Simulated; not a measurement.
Short convergence ladders for LaRu₂ (Fd-3m, 6 atoms in the cell)

```xyz
6
Lattice="0.0000 3.8518 3.8518 3.8518 0.0000 3.8518 3.8518 3.8518 0.0000" Properties=species:S:1:pos:R:3 pbc="T T T"
La     1.9259     1.9259     1.9259
La     0.0000     0.0000     0.0000
Ru     2.8888     2.8888     4.8147
Ru     2.8888     4.8147     2.8888
Ru     4.8147     4.8147     4.8147
Ru     4.8147     2.8888     2.8888
```

Base method: LDA (PW92), default PAW files made with PBE (plane waves).

Base settings: basis.ecutwfc = 30.9 Ry; kpoints.mp_grid.grid = 8 8 8; hamiltonian.xc = lda; hamiltonian.pseudopotentials = {kind: paw} (the program's default PAW files); scf.occupations.method = gaussian; scf.occupations.width = 0.0073 Ry.

Core times come from one kind of shared machine, to one figure; runs under 30 s give none.

**Zone-centre phonons against the cutoff**

In this ladder: phonons.method = dfpt.

The mesh stays at the base's, so the ladder's end is converged at best in this setting alone.

Frequencies are those of the unrelaxed cell, without the LO-TO term of polar crystals.

Only quantities that move along the ladder and can be compared are tabulated.

| basis.ecutwfc | highest zone-centre frequency (cm⁻¹) | lowest optical frequency (cm⁻¹) | core time / last (rough) |
|---|---|---|---|
| 15.4 Ry | 166.3 | -76.7 | 0.2 |
| 21.7 Ry | 204.7 | 69.5 | 0.3 |
| 26.1 Ry | 198.8 | 65.4 | 0.6 |
| 30.9 Ry | 199.5 | 65.9 | 1 |

Coarsest basis.ecutwfc that holds the highest zone-centre frequency within 2 cm⁻¹ of the last step, with all finer ones: 26.1 Ry; the step before is off by 5.2 cm⁻¹.

Coarsest basis.ecutwfc that holds the lowest optical frequency within 2 cm⁻¹ of the last step, with all finer ones: 26.1 Ry; the step before is off by 3.6 cm⁻¹.

**Zone-centre phonons against the mesh**

In this ladder: phonons.method = dfpt.

Frequencies are those of the unrelaxed cell, without the LO-TO term of polar crystals.

Only quantities that move along the ladder and can be compared are tabulated.

| kpoints.mp_grid.grid | highest zone-centre frequency (cm⁻¹) | lowest optical frequency (cm⁻¹) | core time / last (rough) |
|---|---|---|---|
| 2 2 2 | 180.1 | 99.6 | – |
| 4 4 4 | 199.4 | -48.0 | 0.2 |
| 6 6 6 | 204.8 | 77.1 | 0.7 |
| 7 7 7 | 202.9 | 77.4 | 1 |

The lowest optical frequency isn't converged with the mesh: 6 6 6 and 7 7 7 agree closely, but 8 8 8 at the same cutoff (last row of the cutoff ladder) gives 65.9 cm⁻¹. The negative value at 4 4 4, an imaginary frequency, comes from the coarse mesh.

Coarsest kpoints.mp_grid.grid that holds the highest zone-centre frequency within 10 cm⁻¹ of the last step, with all finer ones: 4 4 4, at about 0.2 of the last step's time; the step before is off by 23 cm⁻¹.

On the base run: the starting cell comes from a database of computed structures (which also holds hypothetical and non-ambient phases and stackings), without a prior relaxation at this level. Its lattice was rescaled by up to half a per cent. Spin polarisation is off. In the base run, with a pressure of about -9 GPa the cell is away from its equilibrium volume at this level.

Keys are those of the program.
